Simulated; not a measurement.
Functionals compared on the (11-20) surface of corundum in its 1x1 cell (cut with top plane 3 O, bottom plane 3 O), outermost plane spacing 0.20 Å in the ideal cut, in the program (plane waves, PAW). The structure was relaxed with PBE; the other rows are single points on it, each with its references at the same level. Cutoff 420 eV (500 eV for r2SCAN). Ionisation potential less electron affinity is the bulk band gap; PBE's edges come from a band calculation, the others move with the bulk's levels on the slab's mesh. HSE06 used the coarser mesh 3x2x1.

Set-up: 50 atoms, Al20O30, 11.5 Å thick at the start; mesh 5x4x1; 0.025 eV smearing; dipole correction on; all atoms relaxed; start symmetry kept, larger cells not searched; no spin, no spin-orbit, no U. These notes are the PBE run's.

A dash marks a value that is undefined for that row or was read on another mesh.

```tsv
functional	surface energy (J/m²)	ionisation potential (eV)	electron affinity (eV)	gap of the slab on its k-mesh (eV)	highest filled level below the top vacuum level (eV)	rough cost of the single point
PBE	1.90	8.38	2.53	3.30	6.94	–
LDA	2.37	8.72	2.93	3.22	7.29	around 5 core-minutes (rough)
PBEsol	2.14	8.42	2.67	3.27	7.00	about 4 core-minutes (a rough figure)
RPBE	1.66	8.23	2.29	3.40	6.79	about 5 core-minutes (a rough figure)
r2SCAN	(withheld)	(withheld)	(withheld)	(withheld)	(withheld)	about 8 core-minutes (a rough figure)
HSE06	2.12	9.52	1.83	–	–	roughly 27 core-minutes
```

Question: What belongs in the gaps?

Answer: 
- r2SCAN, surface energy (J/m²): 2.26
- r2SCAN, ionisation potential (eV): 8.77
- r2SCAN, electron affinity (eV): 2.04
- r2SCAN, gap of the slab on its k-mesh (eV): 3.95
- r2SCAN, highest filled level below the top vacuum level (eV): 7.27

The program is a quantum-chemistry and plane-wave code.
